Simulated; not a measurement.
Input and output of a relaxation of the atoms for MgCrSi2O6 (P1, 20 atoms in the cell).

Method of the run: PBEsol+U, default PAW files made with PBE (plane waves).

Input as run:

Input:
```yaml
# MgCr(SiO3)2
crystal:
  lattice:
    - [4.991255, -4.522790, 0.000000]
    - [4.991255, 4.522790, 0.000000]
    - [-1.919953, 0.000000, 5.037514]
  atoms:
    - { symbol: Mg, position: [0.400292, 0.601690, 0.501651] }
    - { symbol: Mg, position: [0.595131, 0.417051, -0.014230] }
    - { symbol: Cr, position: [0.224883, 0.760343, -0.026746], spin: 3.0 }
    - { symbol: Cr, position: [0.762563, 0.234096, 0.495739], spin: 3.0 }
    - { symbol: Si, position: [0.885196, 0.695922, 0.533819] }
    - { symbol: Si, position: [0.297480, 0.113359, 0.467400] }
    - { symbol: Si, position: [0.108958, 0.288431, 0.986964] }
    - { symbol: Si, position: [0.711090, 0.893325, 0.025378] }
    - { symbol: O, position: [0.156661, 0.149453, 0.188249] }
    - { symbol: O, position: [0.842650, 0.851384, 0.806365] }
    - { symbol: O, position: [0.852696, 0.857502, 0.313956] }
    - { symbol: O, position: [0.152104, 0.138274, 0.670810] }
    - { symbol: O, position: [0.706890, 0.532695, 0.428486] }
    - { symbol: O, position: [0.463516, 0.293161, 0.608557] }
    - { symbol: O, position: [0.310582, 0.477097, 0.110136] }
    - { symbol: O, position: [0.537501, 0.696035, 0.901693] }
    - { symbol: O, position: [0.114068, 0.619323, 0.583342] }
    - { symbol: O, position: [0.369663, 0.877703, 0.388271] }
    - { symbol: O, position: [0.882952, 0.366311, 0.930315] }
    - { symbol: O, position: [0.626867, 0.135104, 0.099844] }
basis:
  ecutwfc: 420.0
kpoints:
  mp_grid: { grid: [3, 3, 4], shift: [0.5, 0.5, 0.5] }
hamiltonian:
  xc: pbesol
  pseudopotentials: { kind: paw }
  hubbard: { sites: [{ species: Cr, l: d, u_eff: 3.7 }] }
magnetization:
  spin_polarized: true
scf:
  occupations: { method: gaussian, width: 0.01 }
relax:
  f_tol: 0.1
output:
  forces: true
  eigenvalues: true
  stress: true
```

Log, with long lists cut:

```
   [... SCF lines of the steps left out ...]
relax step   1: F+E_penalty+E_count = -19754.14440317 eV  Δ(F+E_penalty+E_count) = +0.000e0 eV  max|allowed force component| = 5.688e0 eV/Å  Δτ_max = 0.0000 Å  (26 SCF iters, dr2 threshold 1.00e-4 eV, accepted)
relax step   2: F+E_penalty+E_count = -19755.21893816 eV  Δ(F+E_penalty+E_count) = -1.075e0 eV  max|allowed force component| = 3.758e0 eV/Å  Δτ_max = 0.0954 Å  (7 SCF iters, dr2 threshold 1.00e-4 eV, accepted)
relax step   3: F+E_penalty+E_count = -19755.95715029 eV  Δ(F+E_penalty+E_count) = -7.382e-1 eV  max|allowed force component| = 1.830e-1 eV/Å  Δτ_max = 0.1285 Å  (8 SCF iters, dr2 threshold 1.00e-4 eV, accepted)
relax step   4: F+E_penalty+E_count = -19755.96921689 eV  Δ(F+E_penalty+E_count) = -1.207e-2 eV  max|allowed force component| = 3.902e-2 eV/Å  Δτ_max = 0.0670 Å  (9 SCF iters, accepted)
an SCF from antiferromagnetic starting moments (0.00, 0.00, -3.73, 3.73, 0.00, 0.00, 0.00, 0.00, 0.00, 0.00, 0.00, 0.00, 0.00, 0.00, 0.00, 0.00, 0.00, 0.00, …
Magnetization: 8.0000 μB (72.0000 up, 64.0000 down)
Absolute magnetization: 8.2508 μB (∫|ρ↑−ρ↓|, with the PAW one-centre terms)
Spin contamination: 0.0353 ħ² per cell (⟨S²⟩ above its minimum at these occupations)
Per-site moments (μB) at R_I (Å): [(0.0008196327094719033, 0.8569733780875163), (0.000817384610489347, 0.8567865209310326), (3.140909359235783, 0.8446258217370566), (3.1406988801715845, 0.8444463060922712), (0.0018638418133337142, [...]
Free energy (F): -19755.969217 eV
Internal energy: -19755.969217 eV  (E = F + TS)
E sigma→0 (E₀):  -19755.969217 eV
   [... lines left out ...]
Fermi energy:    8.367945 eV
Crystal: 20 atoms, lattice volume = 227.438 Å³
preconditioner: auto → Resta (q_TF=auto, 2.504 Å⁻¹)
spin=Collinear: Resta preconditioning applied to the charge; magnetization (m = ρ↑ − ρ↓) channel mixes plain (no charge-response kernel on spin).
spin-set hold released at iteration 7 (site moments contracting)
Absolute magnetization: 8.2508 μB (∫|ρ↑−ρ↓|, with the PAW one-centre terms)
Free energy (F): -19755.969217 eV
Fermi energy:    8.367945 eV
   [... lines left out ...]
    - { symbol: O, position: [0.12281406192503992, 0.6315959957261227, 0.6052378473573478] }
    - { symbol: O, position: [0.3687230457551295, 0.8770588646921341, 0.3958391115757167] }
    - { symbol: O, position: [0.877322003155923, 0.36817903425806775, 0.8954559154893402] }
    - { symbol: O, position: [0.6313531077181428, 0.12276976846791819, 0.10503637737696903] }
```

The run converged. 

Summary of the result:
- Free energy E − TS (on the zero of these files) = -19755.9692 eV
- Top of the valence band (on the code's own zero) = 7.09 eV
- Gap on the k-point mesh = 2.56 eV
- Pressure = -3.36 GPa
- Largest force (vector length) = 0.055 eV/Å
- Size of the cell's spin moment = 8.00 μB
- Hubbard energy = 1.823 eV
- Relaxation steps = 4

The starting cell comes from a database of computed structures (which also holds hypothetical and non-ambient phases and stackings), without a prior relaxation at this level. Its atoms were displaced at random from the sites of space group no. 15. For this run, on top of that: atoms moved at random. The magnetic order is the one reached from the typed start; others were not searched systematically. With U or open f shells several self-consistent states can exist. The program's pressure includes its estimate of the finite-basis (Pulay) stress. Without the estimate this run gives -4.01 GPa. The shifted mesh does not hold Γ, so a gap read on it misses any band edge there.

These are the values that this program gave, and no reference: magnets with a U can end in a higher state.

Cost on one core of a shared machine: roughly 5 min.
